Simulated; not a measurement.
Start of a relaxation of (SiC)4/(AlN)4 wurtzite (10-10) superlattice on SiC +3.0% (SiC held in this type, which need not be the stable form):

```yaml
crystal:
  lattice:
    - [3.18469, 0.00000, 0.00000]
    - [0.00000, 5.22645, 0.00000]
    - [0.00000, 0.00000, 21.11831]
  atoms:
    - { symbol: Si, position: [0.00000, 0.00000, 0.00000] }
    - { symbol: C, position: [0.00000, 0.37600, 0.00000] }
    - { symbol: Si, position: [0.50000, 0.50000, 0.04138] }
    - { symbol: C, position: [0.50000, 0.87600, 0.04138] }
    - { symbol: Si, position: [0.50000, 0.00000, 0.12413] }
    - { symbol: C, position: [0.50000, 0.37600, 0.12413] }
    - { symbol: Si, position: [0.00000, 0.50000, 0.16551] }
    - { symbol: C, position: [0.00000, 0.87600, 0.16551] }
    - { symbol: Si, position: [0.00000, 0.00000, 0.24826] }
    - { symbol: C, position: [0.00000, 0.37600, 0.24826] }
    - { symbol: Si, position: [0.50000, 0.50000, 0.28964] }
    - { symbol: C, position: [0.50000, 0.87600, 0.28964] }
    - { symbol: Si, position: [0.50000, 0.00000, 0.37239] }
    - { symbol: C, position: [0.50000, 0.37600, 0.37239] }
    - { symbol: Si, position: [0.00000, 0.50000, 0.41377] }
    - { symbol: C, position: [0.00000, 0.87600, 0.41377] }
    - { symbol: Al, position: [0.00000, 0.00000, 0.49710] }
    - { symbol: N, position: [0.00000, 0.37600, 0.49710] }
    - { symbol: Al, position: [0.50000, 0.50000, 0.53906] }
    - { symbol: N, position: [0.50000, 0.87600, 0.53906] }
    - { symbol: Al, position: [0.50000, 0.00000, 0.62297] }
    - { symbol: N, position: [0.50000, 0.37600, 0.62297] }
    - { symbol: Al, position: [0.00000, 0.50000, 0.66493] }
    - { symbol: N, position: [0.00000, 0.87600, 0.66493] }
    - { symbol: Al, position: [0.00000, 0.00000, 0.74884] }
    - { symbol: N, position: [0.00000, 0.37600, 0.74884] }
    - { symbol: Al, position: [0.50000, 0.50000, 0.79080] }
    - { symbol: N, position: [0.50000, 0.87600, 0.79080] }
    - { symbol: Al, position: [0.50000, 0.00000, 0.87471] }
    - { symbol: N, position: [0.50000, 0.37600, 0.87471] }
    - { symbol: Al, position: [0.00000, 0.50000, 0.91667] }
    - { symbol: N, position: [0.00000, 0.87600, 0.91667] }
```

The numbers are results of PBE (plane waves to 420 eV, PAW), not measurements. No spin–orbit coupling. Its k-point mesh 8×5×1, Fermi–Dirac width 0.01 eV.

Held fixed: cell quantities a, b, angles; free forces relaxed under 0.02 eV/Å.

Question: What does it relax into, and how much energy is released?

Answer: The energy falls by 0.440 eV, and the end has space group Pmc2_1, which the start had and the run cannot lower.

```yaml
crystal:
  lattice:
    - [3.18469, 0.00000, 0.00000]
    - [0.00000, 5.22645, 0.00000]
    - [0.00000, 0.00000, 21.30055]
  atoms:
    - { symbol: Si, position: [0.00000, 0.99536, 0.99956] }
    - { symbol: C, position: [0.00000, 0.36109, 0.00235] }
    - { symbol: Si, position: [0.50000, 0.48606, 0.04136] }
    - { symbol: C, position: [0.50000, 0.86260, 0.03841] }
    - { symbol: Si, position: [0.50000, 0.98984, 0.12325] }
    - { symbol: C, position: [0.50000, 0.36416, 0.12564] }
    - { symbol: Si, position: [0.00000, 0.48901, 0.16592] }
    - { symbol: C, position: [0.00000, 0.86384, 0.16374] }
    - { symbol: Si, position: [0.00000, 0.98901, 0.24785] }
    - { symbol: C, position: [0.00000, 0.36384, 0.25003] }
    - { symbol: Si, position: [0.50000, 0.48984, 0.29052] }
    - { symbol: C, position: [0.50000, 0.86416, 0.28813] }
    - { symbol: Si, position: [0.50000, 0.98606, 0.37241] }
    - { symbol: C, position: [0.50000, 0.36260, 0.37536] }
    - { symbol: Si, position: [0.00000, 0.49536, 0.41421] }
    - { symbol: C, position: [0.00000, 0.86109, 0.41142] }
    - { symbol: Al, position: [0.00000, 0.00424, 0.49785] }
    - { symbol: N, position: [0.00000, 0.38758, 0.49621] }
    - { symbol: Al, position: [0.50000, 0.51457, 0.53839] }
    - { symbol: N, position: [0.50000, 0.88748, 0.54052] }
    - { symbol: Al, position: [0.50000, 0.01216, 0.62412] }
    - { symbol: N, position: [0.50000, 0.38844, 0.62273] }
    - { symbol: Al, position: [0.00000, 0.51294, 0.66417] }
    - { symbol: N, position: [0.00000, 0.88863, 0.66526] }
    - { symbol: Al, position: [0.00000, 0.01294, 0.74960] }
    - { symbol: N, position: [0.00000, 0.38863, 0.74851] }
    - { symbol: Al, position: [0.50000, 0.51216, 0.78965] }
    - { symbol: N, position: [0.50000, 0.88844, 0.79104] }
    - { symbol: Al, position: [0.50000, 0.01457, 0.87538] }
    - { symbol: N, position: [0.50000, 0.38748, 0.87325] }
    - { symbol: Al, position: [0.00000, 0.50424, 0.91592] }
    - { symbol: N, position: [0.00000, 0.88758, 0.91756] }
```
